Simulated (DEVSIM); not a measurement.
Structure: Cr/ZrO2/n-Ge capacitor, at 300 K.

Layer 1 from the left is ZrO2, thickness (nm) 2.10. Layer 2 from the left is Ge, thickness (nm) 18000, Nd (cm⁻³) 1.1e15.

Metal gate on the left, work function 4.5 eV. Fixed charge at the semiconductor interface 0 cm⁻² (in units of +e); no interface traps.

The device is made up for the run: typed textbook-type constants, with dimensions and the other settings drawn at random. Values at 300 K.

ZrO2: gap (eV) 5.7, affinity (eV) 2.6, permittivity 25. Ge: gap (eV) 0.664, affinity (eV) 4, permittivity 16, Nc (cm⁻³) 1.04e19, Nv (cm⁻³) 6e18.

Model (solved in DEVSIM): 1D Poisson equation in equilibrium, Boltzmann statistics, complete ionisation; no quantum confinement or tunnelling. Metal contacts follow the ideal Schottky-Mott rule: no Fermi-level pinning, no interface dipoles.

Question: What does the simulation give for the flat-band voltage, the threshold voltage (band bending 2φF), the minimum of the low-frequency capacitance?

Answer: flat-band voltage 0.26 V; threshold voltage (band bending 2φF) 0.06 V; minimum of the low-frequency capacitance 0.0352 μF/cm².
